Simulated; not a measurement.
The parent structure is Ag in the fcc (Cu type) structure (space group Fm-3m, No. 225; a = 4.148 Å; relaxed with 0.1 eV smearing). Axes: x, y, z lie along the cube axes.

Level of theory: Kohn–Sham DFT with the PBE functional, run with PAW and 420 eV plane waves, scalar-relativistic without spin-orbit coupling.

Base values:

The shortest interatomic distance is 2.933 Å.

One thing is altered: biaxial strain −0.50 %, plane normal [001], relaxed out of plane (Cartesian); in-plane vectors clamped, the third vector and the atoms free.

Problem. What happens to the out-of-plane strain and shortest interatomic distance?

Solution. The out-of-plane strain is +0.74 %; the shortest interatomic distance drops by 0.0147 Å (2.933 Å → 2.919 Å).

No phonon test of stability was made.
